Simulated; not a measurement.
## How the lattice parameter a of AlN (Fm-3m, No. 225; start mp-1330; another space group than a measured phase of this formula) moves with the method

No measured value is used here.

```json
[
 {"level (code)": "LDA", "value (Å)": "4.011"},
 {"level (code)": "PBE", "value (Å)": "4.071"},
 {"level (code)": "PBEsol", "value (Å)": "(withheld)"},
 {"level (code)": "PBE-D3(BJ)", "value (Å)": "4.035"},
 {"level (code)": "PBE-D4", "value (Å)": "4.035"},
 {"level (code)": "r²SCAN", "value (Å)": "(withheld)"},
 {"level (code)": "r²SCAN-D4", "value (Å)": "(withheld)"},
 {"level (code)": "r²SCAN+rVV10", "value (Å)": "4.033"},
 {"level (code)": "HSE06", "value (Å)": "4.030"}
]
```

### Question
Complete the blanks.

### Answer

- PBEsol, value (Å): 4.045
- r²SCAN, value (Å): 4.038
- r²SCAN-D4, value (Å): 4.026

LDA, PBE, PBEsol, PBE-D3(BJ), PBE-D4, r²SCAN, r²SCAN-D4, r²SCAN+rVV10, HSE06: the relaxation could not lower the start's symmetry, so the cell can be a saddle point above a distorted one. K meshes differ between the levels. The program's density-functional and Hartree–Fock values are scalar-relativistic unless marked +SOC, with PAW data made under PBE.

A start named mp-… is a Materials Project structure, which can be a computed phase never made.
